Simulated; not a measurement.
The starting structures come from a database of crystals and need not be the phases stable at ambient conditions.

 Where the default PAW files enter, the runs use the earlier of the program's two default sets.

By LDA and PBEsol, the system below comes out a metal.

Data:

```yaml
crystal:
  lattice:
    - [2.73098, 0.00000, 0.00000]
    - [-1.36549, 2.36510, 0.00000]
    - [0.00000, 0.00000, 4.42849]
  atoms:
    - { symbol: Rh, position: [0.66667, 0.33333, 0.75000] }
    - { symbol: Rh, position: [0.33333, 0.66667, 0.25000] }
```

Space group of this cell: P6_3/mmc, hcp (Mg type). The cell is taken as given; by PBEsol its mean pressure is -13.7 GPa.

The current runs along the normal of the first two printed vectors, the (001) plane. All runs by the program, plane waves and PAW, without spin-orbit coupling; the base is PBEsol.

| run | mean pressure (GPa) | G/A, both spins (10¹⁵ S/m²) |
|---|---|---|
| base | -13.7 | 2.35 |
| all lengths scaled by 0.98 | 2.1 | 2.45 |
| all lengths scaled by 1.02 | -24.7 | 2.24 |
| lda in place of pbesol | -19.4 | 2.35 |
| lengths across the current scaled by 0.98, ions clamped | -3.7 | (withheld) |
| lengths across the current scaled by 1.02, ions clamped | -21.3 | (withheld) |
| lengths along the current scaled by 0.97, ions clamped | -6.0 | 2.24 |
| lengths along the current scaled by 1.03, ions clamped | -19.5 | (withheld) |

Some entries are withheld; supply them.


- lengths across the current scaled by 0.98, ions clamped, G/A, both spins (10¹⁵ S/m²): 2.41
- lengths across the current scaled by 1.02, ions clamped, G/A, both spins (10¹⁵ S/m²): 2.16
- lengths along the current scaled by 1.03, ions clamped, G/A, both spins (10¹⁵ S/m²): 2.32
